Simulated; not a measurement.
For CdCO3 (R-3c, No. 167), PBE-D4 (plane waves, PAW) gives:

```
Item                           Result
---------------------  --------------
lattice constant a            4.980 Å
c axis length                16.301 Å
enthalpy of formation  -1.413 eV/atom
```

Task: What does r²SCAN+rVV10 (PAW) give for the same quantities?

Result: 
- lattice constant a: 4.936 Å (falls by 0.9 %)
- lattice parameter c: 16.112 Å (falls by 1.2 %)
- formation enthalpy: -1.547 eV/atom (moves by -0.134 eV/atom)

For comparison: formation enthalpy -1.556 eV/atom (measured, 298 K, copied from a table, unchecked, not corrected to a static lattice; as tabulated in the CRC Handbook).

Changes are worked out from the printed values.

Unless a cell is named, each level is at its own relaxed cell (PBE-D4 11.67, r²SCAN+rVV10 11.33 Å³/atom).

The program's density-functional and Hartree–Fock values are scalar-relativistic unless marked +SOC, with PAW data made under PBE.
